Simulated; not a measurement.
Consider GaN in the wurtzite structure (space group P6_3mc, No. 186).

```
CELL_PARAMETERS angstrom
      3.21861     0.00000     0.00000
     -1.60931     2.78740     0.00000
      0.00000     0.00000     5.24355
ATOMIC_POSITIONS crystal
  Ga 0.66667 0.33333 0.00096
  Ga 0.33333 0.66667 0.50096
  N  0.66667 0.33333 0.62424
  N  0.33333 0.66667 0.12424
```

Cartesian axes are those of the cell as printed.

All numbers come from PBE, PAW, 420 eV (no SOC), earlier PAW set.

Before the change:

- Band gap: 1.71 eV
- Valence-band top at Γ: 0.00, 0.00, -0.04 eV
- Gap character: direct at Γ

One thing is altered: the cell is stretched by 1.26 % along x with no lateral relaxation; the atoms relax in the strained cell.

Task: Estimate the effect on the energy relative to the base, band gap, hole mass, valence-band top at Γ and gap character.

Result: The energy grows by 1.9 meV/atom; the band gap drops by 0.10 eV to 1.61 eV; the hole mass (principal values) comes out as 0.15, 2.2, 2.5 mₑ (at Γ); the valence-band top at Γ (three highest levels, from the VBM) goes from 0.00, 0.00, -0.04 eV to 0.00, -0.03, -0.06 eV; the gap character is still direct at Γ.

Effective masses come from finite differences of ±0.01 Å⁻¹. Stability against distortions was not tested. k-point labels follow each cell's own Brillouin zone.
